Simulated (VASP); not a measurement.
## HfN: energy against volume

HfN (rock salt, Fm-3m, 11.480 Å³/atom and stress up to 0.05 GPa in the relaxed cell, cube axes along x, y and z) under an equal strain ε along all three axes. r2SCAN in VASP (plane waves, PAW), 600 eV, 18×18×18 Γ-centred mesh, Methfessel-Paxton smearing 0.10 eV; ions are relaxed, or left where forces stay under 0.02 eV/Å, within the symmetry of each cell.

Here V stands for volume and E for E less E0.

```
volume (Å³/atom)  E less E0 (meV/atom)  pressure (GPa)
----------------  --------------------  --------------
10.8046                          40.48           20.02
10.9708                          22.50           14.47
11.1387                           9.93            9.29
11.3083                           2.51            4.46
11.4796                           0.00           -0.05
11.6527                           2.16           -4.25
11.8275                           8.77           -8.16
12.0040                          19.62          -11.81
12.1823                          34.51          -15.20
12.5441                              ?               ?
```

Problem. Fit E against V with the third-order Birch-Murnaghan form, a cubic in V^(-2/3), and predict the withheld value at V = 12.5441.

Solution. With u = V^(-2/3) - 0.197, the rows have u = 0.007610, 0.005539, 0.003498, 0.001488, -0.000491, -0.002442, -0.004364, -0.006257, -0.008122. Least squares gives E = 0.177 + 665.30·u + 605488·u² + 389665·u³. Residuals (row less fit): 0.003, -0.005, 0.000, 0.001, 0.004, 0.003, -0.002, -0.004, 0.003; standard error 0.004 (degrees of freedom: 5). Its minimum lies at u = -0.000550, so V0 = (0.196450)^(-3/2) = 11.48. There d²E/du² = 1210000 and d³E/du³ = 2338000, so B0 = (4/9) × 11.48^(-7/3) × 1210000 × 0.160218 = 289 GPa (the last factor turns the table's units into GPa), and B0' = 4 + (2/3) × 0.196450 × (2338000)/1210000 = 4.3. The departure of B0' from 4 rests on the cubic coefficient. At the withheld row, u = -0.011772, so E = 0.177 + 665.30 × (-0.011772) + 605488 × (-0.011772)² + 389665 × (-0.011772)³ = 75.618 meV/atom. The calculation gives 75.62 meV/atom, which the fit meets to the printed digits. The row lies outside the fitted rows, so this is an extrapolation. The scatter of the fitted rows lies at the last printed digit.

In a metal these values are sensitive to mesh and smearing; energies are taken to zero smearing, stresses follow the free energy. Other structures, which can take over under pressure, weren't tried. The same form fitted to the pressure column gives B0' = 4.3; series where the two differ by over 0.4 aren't shown. For HfN: the electron count is odd and the run is not spin-polarised, which forces a metal. Rows are the converged runs of the series near zero and its far end, less any whose ions stayed unrelaxed beside relaxed ones; series whose fitted rows scatter by over a few per cent of the range, as at a crossing or softening among them, aren't shown in this form.
